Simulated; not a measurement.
Input:

End structure of a constructed model of the (111) surface of fcc Ag, p(2x2) surface alloy, La on one Ag site of the top plane (bottom of the slab: a bare face, its two planes held):

```xyz
24
Lattice="5.8668 0.0000 0.0000 -2.9334 5.0808 0.0000 0.0000 0.0000 28.5000" Properties=species:S:1:pos:R:3 pbc="T T T"
Ag    -1.4667     4.2340     8.2158
Ag     0.0000     1.6936     8.2158
Ag     1.4667     4.2340     8.2158
Ag     2.9334     1.6936     8.2158
Ag     0.0000     3.3872    10.6109
Ag     1.4667     0.8468    10.6109
Ag     2.9334     3.3872    10.6109
Ag     4.4001     0.8468    10.6109
Ag     1.4683     2.5395    12.9868
Ag     2.9334     0.0018    12.9868
Ag    -1.4683     2.5395    12.9868
Ag     0.0000     0.0000    12.9873
Ag     2.9334     1.6936    15.3856
Ag     1.4663     4.2337    15.3682
Ag     0.0000     1.6941    15.3682
Ag    -1.4663     4.2337    15.3682
Ag     4.4257     0.8320    17.7836
Ag     2.9334     3.4168    17.7836
Ag     1.4411     0.8320    17.7836
Ag     0.0000     3.3872    17.7352
La     0.0000     0.0000    20.9795
Ag    -1.4594     2.5446    20.1123
Ag     2.9334    -0.0084    20.1123
Ag     1.4594     2.5446    20.1123
```

Set-up: 24 atoms, 12.1 Å thick at the start; mesh 8x8x1; 0.1 eV smearing; dipole correction on; 8 atoms held, the rest relaxed; symmetry of the start imposed; no spin, no spin-orbit, no U. It is one candidate, not shown to be the stable structure of the face.

Problem. Predict the work function of the top face from the program with PBE.

Solution. 2.48 eV
